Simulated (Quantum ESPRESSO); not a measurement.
Quantum ESPRESSO 7.5, DFT, PBE, plane waves, SSSP 1.1.2 efficiency PBE: Cu(100) slab of 3 layers, 1x1, atoms displaced, unrelaxed, 3 atoms. Basis and mesh were picked for this test and aren't claimed converged.

```
Quantity                                                Result
----------------------------  --------------------------------
cell                          2.56, 2.56, 12.62 Å; 90, 90, 90°
distance to the nearest atom                    2.49 to 2.50 Å
task                                                       scf
k mesh                                                   9×9×1
ecutwfc                                                  45 Ry
ecutrho                                                 360 Ry
occupations                                           smearing
smearing                                                    mv
degauss                                                0.02 Ry
conv_thr                                              3e-09 Ry
tprnfor                                                   true
tstress                                                  false
k-point pools (-nk)                                          8
diagonalization                                david (default)
k-points computed                                           41
bands                                                       35
electrons                                                   57
G-vectors of the density                                 64247
FFT grid                                             30×30×144
```

Settings of this run: mixing_mode = local-TF, mixing_beta = 0.1, mixing_ndim = 8; 8 ranks.

```
SCF iteration  band solver's avg # of iterations (first pass)  estimated scf accuracy (Ry)
-------------  ----------------------------------------------  ---------------------------
1                                                         6.7                  30.64203084
2                                                         1.0                  15.12943781
3                                                         2.6                   0.41537761
4                                                         4.2                   0.09136287
5                                                         2.2                   0.02789699
6                                                         3.2                   0.09558235
7                                                         3.1                   0.01170186
8                                                         2.2                   0.01401352
9                                                         1.7                   0.00180129
10                                                        2.4                   0.00331117
11                                                        1.9                   0.00552272
12                                                        2.0                   0.00213722
13                                                        2.2                   0.00056219
14                                                        1.0                   0.00064036
15                                                        3.1                   0.00034896
16                                                        2.0                   0.00075234
17                                                        2.0                   0.00101507
18                                                        1.8                   0.00039973
19                                                        2.2                   0.00018239
20                                                        2.0                   0.00002192
21                                                        3.5                   0.00003193
22                                                        1.8                   0.00002844
23                                                        3.3                   0.00008364
24                                                        3.2                   0.00000642
25                                                        2.0                   0.00000116
26                                                        2.0                   0.00000043
27                                                        2.0                   0.00000017
28                                                        2.6                   0.00000004
29                                                        2.0                   0.00000004
30                                                        2.0                   0.00000001
31                                                        1.9                      8.4E-09
32                                                        1.1                   0.00000001
33                                                        2.0                      4.3E-09
34                                                        3.1                   0.00000002
35                                                        3.5                      1.9E-09
```

It converged after 35 SCF iterations.

Task: Which change of one setting makes this cycle converge in far fewer steps?

Result: Several could match; the one computed here: mixing_beta = 0.4 (18 SCF iterations) or mixing_beta = 0.2 (19 SCF iterations), all else kept. The other changes of this size gave: mixing_mode = plain (22); mixing_beta = 0.7 (26); mixing_mode = TF (37). The first change moves the result by: energy equal as printed, forces (largest component) 4.4 meV/Å. Counts are of single runs.
